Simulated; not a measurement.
The reference is KI in the rock salt structure (space group Fm-3m, No. 225).

```xyz
2
Lattice="0.0000 3.5912 3.5912 3.5912 0.0000 3.5912 3.5912 3.5912 0.0000" Properties=species:S:1:pos:R:3 pbc="T T T"
K      0.0000     0.0000     0.0000
I      3.5912     3.5912     3.5912
```

Cartesian axes are those of the cell as printed.

The values are results of plane-wave PAW DFT at the PBE level (unnamed code 420 eV), no spin-orbit coupling, not measurements.

Before the change:

| Item | Result |
|---|---|
| Band gap | 3.86 eV |

It is then changed as follows: biaxial strain +2.50 %, plane normal [111], relaxed out of plane (Cartesian); in-plane vectors clamped, the third vector and the atoms free.

**Question.** Estimate the effect on the band gap and out-of-plane strain.

**Answer.** The band gap decreases by 0.14 eV, from 3.86 eV to 3.72 eV; the out-of-plane strain comes out as -2.65 %.

With I present, leaving out spin-orbit coupling can change the band edges. No phonon test of stability was made.
